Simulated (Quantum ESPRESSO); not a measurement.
## Worked example: self-consistent single point of LaSi2Pt2 (I4/mmm, 5 atoms in the cell) in Quantum ESPRESSO

Computed with PBEsol, GBRV 1.5 ultrasoft (PBESOL) pseudopotentials (plane waves; Quantum ESPRESSO).

The input file:

```fortran
&CONTROL
   calculation = 'scf',
   outdir = './out',
   pseudo_dir = './',
   verbosity = 'high',
   tprnfor = .true.,
   tstress = .true.,
/
&SYSTEM
   ibrav = 0,
   nat = 5,
   ntyp = 3,
   ecutwfc = 40,
   ecutrho = 320,
   occupations = 'smearing',
   smearing = 'gauss',
   degauss = 0.0099958,
/
&ELECTRONS
   conv_thr = 1.0d-10,
   mixing_beta = 0.3,
/
ATOMIC_SPECIES
La   138.9055  la_pbesol_v1.uspp.F.UPF
Si    28.0850  si_pbesol_v1.uspp.F.UPF
Pt   195.0840  pt_pbesol_v1.4.uspp.F.UPF
CELL_PARAMETERS {angstrom}
  -2.12046000     2.12046000     4.90892900
   2.12046000    -2.12046000     4.90892900
   2.12046000     2.12046000    -4.90892900
ATOMIC_POSITIONS {angstrom}
La    0.00000000    0.00000000    0.00000000
Si    2.12046000    0.00000000    2.45446450
Si    0.00000000    2.12046000    2.45446450
Pt    0.00000000    0.00000000    6.25760815
Pt    0.00000000    0.00000000    3.56024985
K_POINTS {automatic}
9 9 9  0 0 0
```

The program printed (abridged):

```
     Message from routine setup:
     using ibrav=0 with symmetry is DISCOURAGED, use correct ibrav instead
     G-vector sticks info
     --------------------
     sticks:   dense  smooth     PW     G-vecs:    dense   smooth      PW
     Sum        2669    1323    417                57553    20241    3557

     bravais-lattice index     =            0
     lattice parameter (alat)  =      10.8705  a.u.
     unit-cell volume          =     595.8041 (a.u.)^3
     number of atoms/cell      =            5
     number of atomic types    =            3
     number of electrons       =        51.00
     number of Kohn-Sham states=           31
     kinetic-energy cutoff     =      40.0000  Ry
     charge density cutoff     =     320.0000  Ry
     scf convergence threshold =      1.0E-10
     mixing beta               =       0.3000
     number of iterations used =            8  plain     mixing
     Exchange-correlation= SLA  PW   PSX  PSC
                           (   1   4  10   8   0   0   0)

     crystal axes: (cart. coord. in units of alat)
               a(1) = (  -0.368621   0.368621   0.853368 )
               a(2) = (   0.368621  -0.368621   0.853368 )
               a(3) = (   0.368621   0.368621  -0.853368 )

     reciprocal axes: (cart. coord. in units 2 pi/alat)
               b(1) = (  0.000000  1.356407  0.585914 )
               b(2) = (  1.356407  0.000000  0.585914 )
               b(3) = (  1.356407  1.356407  0.000000 )

     ./la_pbesol_v1.uspp.F.UPF
     Pseudo is Ultrasoft + core correction, Zval = 11.0
     Using radial grid of  995 points,  8 beta functions with:
     Q(r) pseudized with  8 coefficients,  rinner =    1.700   1.700   1.700
                                                       1.700   1.700   1.700
                                                       1.700

     ./si_pbesol_v1.uspp.F.UPF
     Pseudo is Ultrasoft + core correction, Zval =  4.0
   [... lines left out ...]
         5        Pt     tau(   5) = (   0.0000000   0.0000000   0.6189139  )

   Crystallographic axes

     site n.     atom                  positions (cryst. coord.)
         1        La     tau(   1) = (  0.0000000  0.0000000  0.0000000  )
         2        Si     tau(   2) = (  0.2500000  0.7500000  0.5000000  )
         3        Si     tau(   3) = (  0.7500000  0.2500000  0.5000000  )
         4        Pt     tau(   4) = (  0.6373700  0.6373700  0.0000000  )
         5        Pt     tau(   5) = (  0.3626300  0.3626300  0.0000000  )

     number of k points=    75  Gaussian smearing, width (Ry)=  0.0100
                       cart. coord. in units 2pi/alat
        k(    1) = (   0.0000000   0.0000000   0.0000000), wk =   0.0027435
        k(    2) = (   0.1507119   0.1507119   0.0000000), wk =   0.0109739
        k(    3) = (   0.3014239   0.3014239   0.0000000), wk =   0.0109739
   [... 72 lines left out ...]

     Dense  grid:    57553 G-vectors     FFT dimensions: (  64,  64,  64)

     Smooth grid:    20241 G-vectors     FFT dimensions: (  45,  45,  45)

     Initial potential from superposition of free atoms

     starting charge      49.9693, renormalised to      51.0000

     negative rho (up, down):  4.464E-01 0.000E+00
     Self-consistent Calculation

     iteration #  1     ecut=    40.00 Ry     beta= 0.30
     Davidson diagonalization with overlap

---- Real-time Memory Report at c_bands before calling an iterative solver
           573 MiB given to the printing process from OS
           151 MiB allocation reported by mallinfo(arena+hblkhd)
------------------
     ethr =  1.00E-02,  avg # of iterations =  2.0

     negative rho (up, down):  3.905E-01 0.000E+00

     total energy              =    -541.05045778 Ry
     estimated scf accuracy    <       6.16997688 Ry

     iteration #  2     ecut=    40.00 Ry     beta= 0.30
     Davidson diagonalization with overlap

---- Real-time Memory Report at c_bands before calling an iterative solver
           676 MiB given to the printing process from OS
           188 MiB allocation reported by mallinfo(arena+hblkhd)
------------------
     ethr =  1.00E-02,  avg # of iterations =  4.3

     negative rho (up, down):  3.958E-01 0.000E+00

     total energy              =    -542.78935184 Ry
   [... lines left out ...]
     estimated scf accuracy    <       0.16957732 Ry

   [... 12 blocks of this kind left out ...]

     iteration # 16     ecut=    40.00 Ry     beta= 0.30
     Davidson diagonalization with overlap

---- Real-time Memory Report at c_bands before calling an iterative solver
           682 MiB given to the printing process from OS
           193 MiB allocation reported by mallinfo(arena+hblkhd)
------------------
     ethr =  7.01E-12,  avg # of iterations =  3.9

     negative rho (up, down):  3.981E-01 0.000E+00

     total energy              =    -542.81703860 Ry
     estimated scf accuracy    <          2.0E-10 Ry

     iteration # 17     ecut=    40.00 Ry     beta= 0.30
     Davidson diagonalization with overlap

---- Real-time Memory Report at c_bands before calling an iterative solver
           682 MiB given to the printing process from OS
           193 MiB allocation reported by mallinfo(arena+hblkhd)
------------------
     ethr =  3.99E-13,  avg # of iterations =  4.2

     negative rho (up, down):  3.981E-01 0.000E+00
     End of self-consistent calculation

          k = 0.0000 0.0000 0.0000 (  2519 PWs)   bands (ev):

   -37.5559 -37.5559 -37.5453 -37.5453 -37.5265 -37.3594 -16.3424  -0.3498
     0.0461   0.0461   4.2043   8.1306   9.9807   9.9807   9.9875  10.4855
    11.1139  11.1244  11.4993  11.4993  12.4321  13.3065  14.4990  15.3900
    15.3900  17.0563  17.1910  17.9484  17.9484  18.4420  18.4420

     occupation numbers
     1.0000   1.0000   1.0000   1.0000   1.0000   1.0000   1.0000   1.0000
     1.0000   1.0000   1.0000   1.0000   1.0000   1.0000   1.0000   1.0000
     1.0000   1.0000   1.0000   1.0000   1.0000   1.0000   1.0000   1.0000
     1.0000   0.0000   0.0000   0.0000   0.0000   0.0000   0.0000

          k = 0.1507 0.1507 0.0000 (  2519 PWs)   bands (ev):

   -37.5568 -37.5560 -37.5455 -37.5448 -37.5260 -37.3597 -16.3378  -0.3345
    -0.0205   0.0099   4.4588   7.9080   9.7046  10.1269  10.2349  10.6913
    10.8774  11.1681  11.4046  11.5334  12.4307  13.7344  14.1596  15.1514
    16.1333  16.4349  16.9660  17.4203  18.2833  18.3781  18.4246

     occupation numbers
     1.0000   1.0000   1.0000   1.0000   1.0000   1.0000   1.0000   1.0000
     1.0000   1.0000   1.0000   1.0000   1.0000   1.0000   1.0000   1.0000
     1.0000   1.0000   1.0000   1.0000   1.0000   1.0000   1.0000   1.0000
     0.0011   0.0000   0.0000   0.0000   0.0000   0.0000   0.0000

   [... 73 blocks of this kind left out ...]

     the Fermi energy is    15.8397 ev

!    total energy              =    -542.81703860 Ry
     estimated scf accuracy    <          3.5E-11 Ry
     smearing contrib. (-TS)   =      -0.00081192 Ry
     internal energy E=F+TS    =    -542.81622668 Ry

     The total energy is F=E-TS. E is the sum of the following terms:
     one-electron contribution =    -115.60943436 Ry
     hartree contribution      =      91.46621624 Ry
     xc contribution           =    -171.22977628 Ry
     ewald contribution        =    -347.44323227 Ry

     convergence has been achieved in  17 iterations

     negative rho (up, down):  3.981E-01 0.000E+00

     Forces acting on atoms (cartesian axes, Ry/au):

     atom    1 type  1   force =     0.00000000    0.00000000    0.00000000
     atom    2 type  2   force =     0.00000000    0.00000000    0.00000000
     atom    3 type  2   force =    -0.00000000   -0.00000000    0.00000000
     atom    4 type  3   force =     0.00000000   -0.00000000   -0.00980177
     atom    5 type  3   force =    -0.00000000    0.00000000    0.00980177

     Total force =     0.013862     Total SCF correction =     0.000004

     negative rho (up, down):  3.981E-01 0.000E+00
          total   stress  (Ry/bohr**3)                   (kbar)     P=       55.49
   0.00041670   0.00000000   0.00000000           61.30        0.00        0.00
   0.00000000   0.00041670   0.00000000            0.00       61.30        0.00
   0.00000000   0.00000000   0.00029831            0.00        0.00       43.88

   JOB DONE.
```

The run converged in 17 iterations.

The starting cell comes from a database of computed structures (which also holds hypothetical and non-ambient phases and stackings), without a prior relaxation at this level. Its lattice was rescaled by a random factor within 2.5 % of one. Spin polarisation is off. With a pressure of about 6 GPa the cell is away from its equilibrium volume at this level.

Cost on one core of a shared machine: roughly 4 min.
